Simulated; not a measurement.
# Step by step: formation energy of InP (P6₂22) from the elements

Consider the formation energy of InP (P6₂22) from the elements. Reaction: P (black phosphorus) + In (I4/mmm) → InP (P6₂22). A negative value means that the right-hand side lies lower. The value is per atom of the solid.

InP (P6₂22), 6 atoms in the cell; this is a structure built by hand that this text hasn't matched to a measured one. Conventional cell: a = b = 4.124 Å, c = 9.310 Å, α = β = 90.00°, γ = 120.00°.

The program with PAW potentials; structures come from PBE+D3(BJ) relaxations, nuclei static, no net charge. The program runs with its default PAW set. Other levels take these structures. The lattices are those relaxed with PBE+D3(BJ), so at other levels the solids can be strained, which adds to the spread. Spin-orbit coupling is left out.

Total energies of the cells in eV, at zero smearing width. They compare only within one column; the weights balance every element.

```json
[
 {"cell": "InP (P6₂22)", "atoms": "6", "weight": "+4/3", "r2SCAN+D4": "-19114.89817", "RPBE": "-19095.86360"},
 {"cell": "P (black phosphorus)", "atoms": "4", "weight": "−1", "r2SCAN+D4": "-3037.10579", "RPBE": "-3035.41483"},
 {"cell": "In (I4/mmm)", "atoms": "1", "weight": "−4", "r2SCAN+D4": "-5611.93356", "RPBE": "-5606.24159"}
]
```

r2SCAN+D4: 4/3 × (-19114.89817) − (-3037.10579) − 4 × (-5611.93356) = -1.691 eV; dividing by 8 atoms gives -0.21 eV/atom.

RPBE: 4/3 × (-19095.86360) − (-3035.41483) − 4 × (-5606.24159) = -0.770 eV; dividing by 8 atoms gives -0.10 eV/atom.

What follows from the r2SCAN+D4 value: A formula unit of InP has 2 atoms, so it forms with -0.2114 × 2 = -0.423 eV, or -40.8 kJ/mol at 96.485 kJ/mol per eV.
